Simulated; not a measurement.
System: Li2O2 (P6₃/mmc, No. 194). Method: r²SCAN-D4 (plane waves, PAW).

Numerical settings: plane-wave cutoff 500 eV, 18×18×6 k mesh (along the axes of the cell as run), gaussian smearing 0.02 eV, scalar-relativistic PAW data made under PBE.

Cell (relaxed at this level):

```
CELL_PARAMETERS angstrom
      3.10233     0.00000     0.00000
     -1.55117     2.68670     0.00000
      0.00000     0.00000     7.56996
ATOMIC_POSITIONS crystal
  Li 0.00000 0.00000 0.00000
  Li 0.00000 0.00000 0.50000
  Li 0.33333 0.66667 0.25000
  Li 0.66667 0.33333 0.75000
  O  0.33333 0.66667 0.64910
  O  0.66667 0.33333 0.35090
  O  0.66667 0.33333 0.14910
  O  0.33333 0.66667 0.85090
```

What does this level give for the band gap?


* **band gap**: 2.84 eV (on the SCF k mesh)

Note: the relaxation could not lower the start's symmetry, so the cell can be a saddle point above a distorted one.

Computed values are for the static lattice.

The result took very roughly 70 core-seconds.
